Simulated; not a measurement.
**MgSe: response to strain**

Consider MgSe in the rock salt structure (space group Fm-3m, No. 225; a = 5.508 Å). Axes: x, y, z lie along the cube axes.

Strains are applied to the cell and any free atomic positions relax; under biaxial strain the out-of-plane vector relaxes too.

Calculations: plane-wave PAW DFT at the PBE level (unnamed code 420 eV), no SOC.

```json
[
 {"biaxial strain, plane normal [001], relaxed out of plane (%)": "-3", "out-of-plane strain (%)": "1.90"},
 {"biaxial strain, plane normal [001], relaxed out of plane (%)": "-2.5", "out-of-plane strain (%)": "1.57"},
 {"biaxial strain, plane normal [001], relaxed out of plane (%)": "-2", "out-of-plane strain (%)": "1.25"},
 {"biaxial strain, plane normal [001], relaxed out of plane (%)": "-1.5", "out-of-plane strain (%)": "0.93"},
 {"biaxial strain, plane normal [001], relaxed out of plane (%)": "-1", "out-of-plane strain (%)": "?"},
 {"biaxial strain, plane normal [001], relaxed out of plane (%)": "-0.5", "out-of-plane strain (%)": "0.31"},
 {"biaxial strain, plane normal [001], relaxed out of plane (%)": "0", "out-of-plane strain (%)": "0.00"}
]
```

Question: Fit ε⊥ = −νε + γε² (strains in %) to the rows shown and predict the withheld row.

Answer: Least squares on the printed values gives ν = 0.61 (the biaxial Poisson response) and γ = 0.008 (largest residual 0.00 %); this predicts 0.62 %, and the run gives 0.61 %, in agreement.

Stability against distortions was not tested.
